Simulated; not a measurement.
## PbTiO3: pressure series

The reference is PbTiO₃ in the cubic perovskite structure (space group Pm-3m, No. 221; a = 3.967 Å).

Cell and atoms are relaxed at each pressure.

Levels (PAW, earlier PAW set): PBE (420 eV, no spin-orbit coupling); r2SCAN (500 eV, no SOC).

The base cell above is that of PBE; each level relaxes its own structures.

```tsv
case	shift of the gap caused by the change, PBE	shift of the gap caused by the change, r2SCAN
pressure −2 GPa	+0.01 eV	+0.01 eV
pressure −1 GPa	+0.01 eV	+0.01 eV
pressure 1.8 GPa	-0.01 eV	-0.01 eV
pressure 4.2 GPa	-0.03 eV	[?]
pressure 9 GPa	-0.06 eV	-0.06 eV
pressure 18 GPa	-0.12 eV	-0.12 eV
pressure 30 GPa	-0.22 eV	[?]
pressure 45 GPa	-0.34 eV	[?]
pressure 60 GPa	-0.46 eV	[?]
```

Q: Some entries are withheld; estimate them.

A: 
- pressure 4.2 GPa, shift of the gap caused by the change, r2SCAN: -0.03 eV
- pressure 30 GPa, shift of the gap caused by the change, r2SCAN: -0.22 eV
- pressure 45 GPa, shift of the gap caused by the change, r2SCAN: -0.34 eV
- pressure 60 GPa, shift of the gap caused by the change, r2SCAN: -0.47 eV

The two levels differ by at most about 0.02 eV. They put the cases in the same order.

Spin-orbit coupling, missing from the scalar runs, can matter with Pb. Load acts through the strain it causes; cell and atoms are relaxed under it. Whether these cells are dynamically stable was not tested. No other phases were tried under pressure. All final runs are without spin polarisation. Many cubic perovskites are stable only at high temperature; tilts and polar distortions were not tested. This is not the structure that PbTiO3 has at room temperature and ambient pressure.
